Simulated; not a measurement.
The parent structure is BP in the zinc blende structure (space group F-43m, No. 216; a = 4.5484 Å). Axes: x, y, z lie along the cube axes.

All numbers come from plane-wave PAW DFT at the PBE level (unnamed code 420 eV), scalar-relativistic without spin-orbit coupling.

Now apply this change: a pure shear with ε_xy = ε_yx = 0.0114; the atoms relax in the strained cell.

Problem. Predict the stress tensor and what it implies for the stiffness.

Solution. Stress of the strained cell less that of the base (GPa, compression positive):
```
   0.10   -4.21    0.00
  -4.21    0.10    0.00
   0.00    0.00   -0.01
```

Then −Δσ/γ with γ = 2ε = 0.0228 gives relaxed-ion elastic constants: C66 ≈ 185 GPa.

Stability against distortions was not tested.
